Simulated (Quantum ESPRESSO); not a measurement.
A self-consistent single point of LiNbO3 (R3c, 10 atoms in the cell) with Quantum ESPRESSO.

Method: BLYP, PseudoDojo standard norm-conserving (PBE) pseudopotentials (plane waves; Quantum ESPRESSO).

```xyz
10
Lattice="2.6765 -1.5453 4.7123 0.0000 3.0905 4.7123 -2.6765 -1.5453 4.7123" Properties=species:S:1:pos:R:3 pbc="T T T"
Li     0.0000     0.0000     4.0643
Li     0.0000     0.0000    11.1327
Nb     0.0000     0.0000     0.1810
Nb     0.0000     0.0000     7.2493
O      1.0272    -1.2782     5.8903
O      0.5934     1.5287     5.8903
O     -1.6206    -0.2505     5.8903
O      1.6493     0.2670     8.2464
O     -1.0559     1.2948     8.2464
O     -0.5934    -1.5618     8.2464
```

Reference input (self-consistent single point, DFT, PBEsol, plane waves, PseudoDojo standard norm-conserving (PBESOL) pseudopotentials): ecutwfc = 85 Ry; occupations = smearing; smearing = methfessel-paxton; degauss = 0.0036749 Ry; potentials = {Li: Li.upf, Nb: Nb.upf, O: O.upf}; K_POINTS = automatic 4 4 4 0 0 0; conv_thr = 1e-10 Ry; mixing_beta = 0.7. This run's input differs from it in these lines:

```diff
@@ -18,2 +18,3 @@
  degauss = 0.0036749
+ input_dft = 'blyp'
 /
```

Its files differ too (potentials: PseudoDojo standard norm-conserving (PBE)).

The program printed (abridged):

```
     Self-consistent Calculation

     iteration #  1     ecut=    85.00 Ry     beta= 0.70

     total energy              =    -474.02906763 Ry
     estimated scf accuracy    <       5.35594748 Ry

     iteration #  2     ecut=    85.00 Ry     beta= 0.70

     total energy              =    -470.94003707 Ry
     estimated scf accuracy    <      31.12070175 Ry

     iteration #  3     ecut=    85.00 Ry     beta= 0.70

     total energy              =    -476.92466679 Ry
     estimated scf accuracy    <       0.69207461 Ry

   [... 8 blocks of this kind left out ...]

     iteration # 12     ecut=    85.00 Ry     beta= 0.70

     total energy              =    -476.84492994 Ry
     estimated scf accuracy    <          2.9E-09 Ry

     iteration # 13     ecut=    85.00 Ry     beta= 0.70
     End of self-consistent calculation

     the Fermi energy is     7.0916 ev

!    total energy              =    -476.84492994 Ry
     estimated scf accuracy    <          7.7E-12 Ry
     smearing contrib. (-TS)   =       0.00000000 Ry
     internal energy E=F+TS    =    -476.84492994 Ry

     convergence has been achieved in  13 iterations

     Forces acting on atoms (cartesian axes, Ry/au):

     atom    1 type  1   force =    -0.00000000    0.00000000    0.00212179
     atom    2 type  1   force =     0.00000000    0.00000000    0.00212179
     atom    3 type  2   force =     0.00000000    0.00000000    0.02576172
     atom    4 type  2   force =     0.00000000    0.00000000    0.02576172
     atom    5 type  3   force =     0.00453402   -0.00233569   -0.00929450
   [... lines left out ...]

     Total force =     0.044841     Total SCF correction =     0.000002

          total   stress  (Ry/bohr**3)                   (kbar)     P=      -51.27
  -0.00038445  -0.00000000   0.00000000          -56.55       -0.00        0.00
   0.00000000  -0.00038445  -0.00000000            0.00      -56.55       -0.00
   0.00000000  -0.00000000  -0.00027675            0.00       -0.00      -40.71

   JOB DONE.
```

The run converged in 13 iterations. Against the reference run the pressure goes from -14.37 to -5.13 GPa, the largest force goes from 0.795 to 0.662 eV/Å and the gap on the mesh goes from 2.765 to 2.808 eV.

The starting cell was generated: these elements placed on a structure prototype, without a prior relaxation; it need not be a known phase or ordering of this composition. Its lattice was rescaled by a random factor within 2.5 % of one. With a pressure of about -5 GPa the cell is away from its equilibrium volume at this level.

Cost on one core of a shared machine: roughly 2 min.
